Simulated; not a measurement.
**A computed series for MnSi: pressure series**

Base system: MnSi (space group P2_13, No. 198; a = 4.560 Å; ferromagnetic, with 2.2 μB on each Mn, far above the small moment measured in the real material).

Cell and atoms are relaxed at each pressure.

Method: r2SCAN (PAW; 500 eV plane waves; no SOC), earlier PAW set.

Notes on the quantities. enthalpy: H = E + PV relative to the base's energy. Between 15 and 22.5 GPa the cell shrinks abruptly, most likely because the Mn moments fall, so the last row doesn't continue the smooth compression of the rows before it. Each run starts from the cell of the pressure before it and from large Mn moments, and the 15 GPa row stays on the less dense branch, although the enthalpies suggest that the denser state is already the more stable one there.

| change | enthalpy | density |
|---|---|---|
| base | – | 5.81 g/cm³ |
| pressure 0.9 GPa | +0.07 eV/atom | 5.84 g/cm³ |
| pressure 2.1 GPa | +0.15 eV/atom | 5.88 g/cm³ |
| pressure 4.5 GPa | +0.33 eV/atom | 5.95 g/cm³ |
| pressure 9 GPa | +0.65 eV/atom | ___ |
| pressure 15 GPa | +1.07 eV/atom | ___ |
| pressure 22.5 GPa | +1.55 eV/atom | 6.63 g/cm³ |

Problem. What belongs in the blanks?

Solution. 
- pressure 9 GPa, density: 6.08 g/cm³
- pressure 15 GPa, density: 6.24 g/cm³

The magnetic state is the one reached from the starting moments; the real material's order can differ, and small cells can't hold many antiferromagnetic ones. Load acts through the strain it causes; cell and atoms are relaxed under it. Whether these cells are dynamically stable was not tested. Competing high-pressure phases were not computed.
